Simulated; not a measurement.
Reference: AlN (F-43m), PBE with spin-orbit coupling, rigid bands (plane waves, PAW); axes and stresses refer to this cell.

```yaml
crystal:
  lattice:
    - [0.00000, 2.18887, 2.18887]
    - [2.18887, 0.00000, 2.18887]
    - [2.18887, 2.18887, 0.00000]
  atoms:
    - { symbol: Al, position: [0.00000, 0.00000, 0.00000] }
    - { symbol: N, position: [0.25000, 0.25000, 0.25000] }
```

- band gap = 3.32 eV
- Seebeck coefficient, p-type 1e19 cm⁻³ = 545 μV/K
- electron conductivity mass = 0.38 mₑ

Question: After one change the values are band gap 3.32 eV; Seebeck coefficient, p-type 1e19 cm⁻³ 294 μV/K; electron conductivity mass 0.58 mₑ. Name the change that produced these shifts.
(A) biaxial stress in (001) of -4.5 GPa (compression positive)
(B) hydrostatic pressure of -13.5 GPa (compression positive)
(C) biaxial stress in (001) of -9 GPa (compression positive)
(D) uniaxial stress along [001] of 22.5 GPa (compression positive)

Answer: D, uniaxial stress along [001] of 22.5 GPa (compression positive)

Masses are for dilute carriers at 300 K, harmonic means over directions unless an axis is named. Seebeck coefficients are for the stated density at 300 K, with one relaxation time for all states and whether or not that doping can be reached. Stresses and pressures are the targets of the relaxation.  No change to another crystal structure was searched for under load, also where the real crystal would transform. At 22.5 GPa along [001] the cell is flattened far beyond a small elastic strain: half its edge along the load shrinks from 2.19 to 1.61 Å, and the symmetry falls to I-4m2.

AlN (F-43m) is not the form stable at room temperature and pressure; it is a metastable, high-pressure, high- or low-temperature or hypothetical form.
